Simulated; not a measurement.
# Be: response to strain

The parent structure is Be in the hcp (Mg type) structure (space group P6_3/mmc, No. 194; a = 2.2627 Å, c = 3.5664 Å; relaxed with 0.1 eV smearing). Axes: x lies along a and z along c of the hexagonal cell.

Strains are applied to the cell and any free atomic positions relax; under biaxial strain the out-of-plane vector relaxes too.

Level of theory: PBE, PAW, 420 eV (no SOC).

Notes on the quantities. pressure: mean of the normal stresses, compression positive; energy relative to the base: free energy F.

```json
[
 {"variant": "base", "pressure": "0.0 GPa", "energy relative to the base": "0 meV/atom", "shortest interatomic distance": "221.1 pm"},
 {"variant": "biaxial strain −0.51 %, plane normal [001], relaxed out of plane", "pressure": "1.2 GPa", "energy relative to the base": "–", "shortest interatomic distance": "220.7 pm"},
 {"variant": "biaxial strain +2.38 %, plane normal [001], relaxed out of plane", "pressure": "-4.8 GPa", "energy relative to the base": "–", "shortest interatomic distance": "222.6 pm"},
 {"variant": "isotropic strain −5.21 %", "pressure": "?", "energy relative to the base": "?", "shortest interatomic distance": "209.5 pm"},
 {"variant": "isotropic strain +2.77 %", "pressure": "-8.8 GPa", "energy relative to the base": "+20 meV/atom", "shortest interatomic distance": "227.2 pm"},
 {"variant": "uniaxial strain ε_yy = −1.75 %", "pressure": "2.2 GPa", "energy relative to the base": "+2.5 meV/atom", "shortest interatomic distance": "220.4 pm"},
 {"variant": "uniaxial strain ε_zz = −0.83 %", "pressure": "1.1 GPa", "energy relative to the base": "+0.7 meV/atom", "shortest interatomic distance": "219.9 pm"},
 {"variant": "tensor shear ε_xy = −0.46 %", "pressure": "0.0 GPa", "energy relative to the base": "+0.3 meV/atom", "shortest interatomic distance": "221.0 pm"},
 {"variant": "tensor shear ε_yz = +0.68 %", "pressure": "0.0 GPa", "energy relative to the base": "+0.8 meV/atom", "shortest interatomic distance": "219.6 pm"},
 {"variant": "tensor shear ε_xy = −0.44 %", "pressure": "0.0 GPa", "energy relative to the base": "+0.3 meV/atom", "shortest interatomic distance": "221.0 pm"}
]
```

### Question
What belongs in the blanks?

### Answer

- isotropic strain −5.21 %, pressure: 25.8 GPa
- isotropic strain −5.21 %, energy relative to the base: +84 meV/atom

Stability against distortions was not tested.
